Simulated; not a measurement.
**MoSe2 (√12×√12) on WS2 (√13×√13), twisted by 16.1° (WS2 trigonal-prismatic (1H); MoSe2 trigonal-prismatic (1H); with S of the lower layer towards Se of the upper; layers strained to one cell)**

These are PBE+D3(BJ) (plane waves to 420 eV, PAW) values and carry that method's errors. Scalar-relativistic, without spin–orbit coupling; the runs are not spin-polarised; with elements this heavy it can move edges by tenths of an eV. Its k-point mesh 3×3×1, Fermi–Dirac width 0.01 eV. A dipole correction is on.

```
Property                                                                                                         Result
---------------------------------------------------------------------------------------------------  ------------------
gap between facing atomic planes                                                                                 3.23 Å
step of the vacuum level across the stack (top less bottom)                                                    -0.03 eV
in-plane strain of MoSe2 against the same sheet relaxed alone                                                    +0.2 %
interaction energy of the frozen layers                                                                    -27.7 meV/Å²
interaction energy without the D3 term at this geometry                                                     +6.4 meV/Å²
PBE gap over the mesh and listed points off it                                                                  1.46 eV
valence and conduction edges under the vacuum level of the lower face                                  5.29 and 3.83 eV
valence and conduction offsets, upper less lower, from the shift of the potential inside the sheets  +0.37 and -0.01 eV
pair of offsets from the separate layers' vacuum levels                                              +0.40 and +0.02 eV
```

```yaml
crystal:
  lattice:
    - [11.39123, 0.00000, 0.00000]
    - [-5.69562, 9.86509, 0.00000]
    - [0.00000, 0.00000, 27.68000]
  atoms:
    - { symbol: S, position: [0.20535, 0.71796, 0.32392] }
    - { symbol: S, position: [0.28204, 0.48739, 0.32392] }
    - { symbol: S, position: [0.51261, 0.79465, 0.32392] }
    - { symbol: S, position: [0.12804, 0.94900, 0.32412] }
    - { symbol: S, position: [0.35824, 0.25680, 0.32373] }
    - { symbol: S, position: [0.59022, 0.56508, 0.32366] }
    - { symbol: S, position: [0.82096, 0.87196, 0.32412] }
    - { symbol: S, position: [0.43492, 0.02513, 0.32366] }
    - { symbol: S, position: [0.66667, 0.33333, 0.32326] }
    - { symbol: S, position: [0.89857, 0.64176, 0.32373] }
    - { symbol: S, position: [0.74320, 0.10143, 0.32373] }
    - { symbol: S, position: [0.97487, 0.40978, 0.32366] }
    - { symbol: S, position: [0.05100, 0.17904, 0.32412] }
    - { symbol: W, position: [0.25589, 0.89722, 0.38091] }
    - { symbol: W, position: [0.33333, 0.66667, 0.38094] }
    - { symbol: W, position: [0.56323, 0.97405, 0.38067] }
    - { symbol: W, position: [0.17944, 0.12848, 0.38109] }
    - { symbol: W, position: [0.41082, 0.43677, 0.38067] }
    - { symbol: W, position: [0.64134, 0.74411, 0.38091] }
    - { symbol: W, position: [0.87152, 0.05097, 0.38109] }
    - { symbol: W, position: [0.48679, 0.20539, 0.38028] }
    - { symbol: W, position: [0.71860, 0.51321, 0.38028] }
    - { symbol: W, position: [0.94903, 0.82056, 0.38109] }
    - { symbol: W, position: [0.79461, 0.28140, 0.38028] }
    - { symbol: W, position: [0.02595, 0.58918, 0.38067] }
    - { symbol: W, position: [0.10278, 0.35866, 0.38091] }
    - { symbol: S, position: [0.20483, 0.71735, 0.43788] }
    - { symbol: S, position: [0.28265, 0.48748, 0.43788] }
    - { symbol: S, position: [0.51252, 0.79517, 0.43788] }
    - { symbol: S, position: [0.12842, 0.94905, 0.43810] }
    - { symbol: S, position: [0.35996, 0.25801, 0.43744] }
    - { symbol: S, position: [0.59128, 0.56486, 0.43736] }
    - { symbol: S, position: [0.82063, 0.87158, 0.43810] }
    - { symbol: S, position: [0.43514, 0.02642, 0.43736] }
    - { symbol: S, position: [0.66667, 0.33333, 0.43663] }
    - { symbol: S, position: [0.89804, 0.64004, 0.43744] }
    - { symbol: S, position: [0.74199, 0.10196, 0.43744] }
    - { symbol: S, position: [0.97358, 0.40872, 0.43736] }
    - { symbol: S, position: [0.05095, 0.17937, 0.43810] }
    - { symbol: Se, position: [0.33333, 0.66667, 0.55475] }
    - { symbol: Se, position: [0.50131, 0.00004, 0.55543] }
    - { symbol: Se, position: [0.33305, 0.16509, 0.55557] }
    - { symbol: Se, position: [0.49873, 0.49869, 0.55543] }
    - { symbol: Se, position: [0.66698, 0.83366, 0.55510] }
    - { symbol: Se, position: [0.66667, 0.33333, 0.55618] }
    - { symbol: Se, position: [0.83204, 0.66695, 0.55557] }
    - { symbol: Se, position: [0.00000, 0.00000, 0.55517] }
    - { symbol: Se, position: [0.83491, 0.16796, 0.55557] }
    - { symbol: Se, position: [0.99996, 0.50127, 0.55543] }
    - { symbol: Se, position: [0.16634, 0.83332, 0.55510] }
    - { symbol: Se, position: [0.16668, 0.33302, 0.55510] }
    - { symbol: Mo, position: [0.33339, 0.83308, 0.61541] }
    - { symbol: Mo, position: [0.49993, 0.16599, 0.61601] }
    - { symbol: Mo, position: [0.33279, 0.33258, 0.61573] }
    - { symbol: Mo, position: [0.49970, 0.66661, 0.61541] }
    - { symbol: Mo, position: [0.66742, 0.00021, 0.61573] }
    - { symbol: Mo, position: [0.66606, 0.50007, 0.61601] }
    - { symbol: Mo, position: [0.83314, 0.83371, 0.61576] }
    - { symbol: Mo, position: [0.00057, 0.16686, 0.61576] }
    - { symbol: Mo, position: [0.83401, 0.33394, 0.61601] }
    - { symbol: Mo, position: [0.99979, 0.66721, 0.61573] }
    - { symbol: Mo, position: [0.16629, 0.99943, 0.61576] }
    - { symbol: Mo, position: [0.16692, 0.50030, 0.61541] }
    - { symbol: Se, position: [0.33333, 0.66667, 0.67585] }
    - { symbol: Se, position: [0.50009, 0.99920, 0.67615] }
    - { symbol: Se, position: [0.33295, 0.16606, 0.67628] }
    - { symbol: Se, position: [0.49911, 0.49991, 0.67615] }
    - { symbol: Se, position: [0.66623, 0.83303, 0.67608] }
    - { symbol: Se, position: [0.66667, 0.33333, 0.67644] }
    - { symbol: Se, position: [0.83310, 0.66705, 0.67628] }
    - { symbol: Se, position: [0.00000, 0.00000, 0.67621] }
    - { symbol: Se, position: [0.83394, 0.16690, 0.67628] }
    - { symbol: Se, position: [0.00080, 0.50089, 0.67615] }
    - { symbol: Se, position: [0.16697, 0.83320, 0.67608] }
    - { symbol: Se, position: [0.16680, 0.33377, 0.67608] }
```
